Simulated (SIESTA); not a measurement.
## Several settings converged on the (110) slab of Sn (cut from a parent of space group no. 141; 4 atoms in the cell)

```yaml
crystal:
  lattice:
    - [4.43169, 0.00000, 0.00000]
    - [-7.71560, 2.97587, 0.00000]
    - [0.00000, 0.00000, 20.20222]
  atoms:
    - { symbol: Sn, position: [0.00000, 0.62500, 0.44883] }
    - { symbol: Sn, position: [0.50000, 0.12500, 0.34650] }
    - { symbol: Sn, position: [0.00000, 0.12500, 0.65350] }
    - { symbol: Sn, position: [0.50000, 0.62500, 0.55117] }
```

Base method: GGA PBE, numerical atomic orbitals DZP, PseudoDojo PBE standard norm-conserving potentials (rewritten from UPF to PSML) in SIESTA.

Base settings: XC.functional = GGA; XC.authors = PBE; potentials = PseudoDojo PBE standard; PAO.BasisSize = DZP; PAO.EnergyShift = 0.005 Ry; MeshCutoff = 400 Ry; kgrid.MonkhorstPack = 9 5 1; OccupationFunction = MP; OccupationMPOrder = 0; ElectronicTemperature = 1160.45 K.

Core times come from one kind of shared machine, to one figure; runs under 30 s give none. They scatter so much here that a coarser mesh can look dearer than a finer one, so they do not show how cost grows with the mesh or the vacuum.

**The vacuum**

The mesh stays at the base's, so the ladder's end is converged at best in this setting alone.

Only quantities that move along the ladder and can be compared are tabulated; forces are left out, as grid noise moves with the cell.

| vacuum between outermost atoms (Å) | free energy less the last step's (meV/atom) | core time / last (rough) |
|---|---|---|
| 3.0 | -114.79 | 0.9 |
| 5.0 | -35.93 | 1 |
| 14.0 | 0.01 | 0.9 |
| 30.0 | 0.00 | 1 |

Smallest vacuum between outermost atoms (Å) that holds the free energy within 2 meV/atom of the last step, with all finer ones: 14.0; the step before is off by 36 meV/atom.

**The k-point mesh**

Only quantities that move along the ladder and can be compared are tabulated.

| kgrid.MonkhorstPack | free energy less the last step's (meV/atom) | largest difference of a force vector from the last step's (eV/Å) | core time / last (rough) |
|---|---|---|---|
| 4 2 1 | -468.64 | 0.419 | 0.3 |
| 5 3 1 | 30.47 | 0.077 | 0.8 |
| 9 5 1 | -40.05 | 0.065 | 0.5 |
| 53 28 1 | 0.00 | 0.000 | 1 |

Coarsest kgrid.MonkhorstPack that holds the free energy within 5 meV/atom: not settled: the last two steps still differ by 40 meV/atom, over half the tolerance, so the ladder does not show it.

Coarsest kgrid.MonkhorstPack that holds the forces within 0.02 eV/Å: not settled: the last two steps still differ by 0.065 eV/Å, over half the tolerance, so the ladder does not show it.

On the base run: the starting cell has typed, rounded lattice constants, without a prior relaxation at this level. The slab is cut from that crystal, and its faces are unrelaxed. Its lattice was rescaled by up to half a per cent. Values carry the incompleteness of an atom-centred basis. Without a gap this mesh is coarse (it stands for a supercell whose shortest in-plane vector is 15 Å).
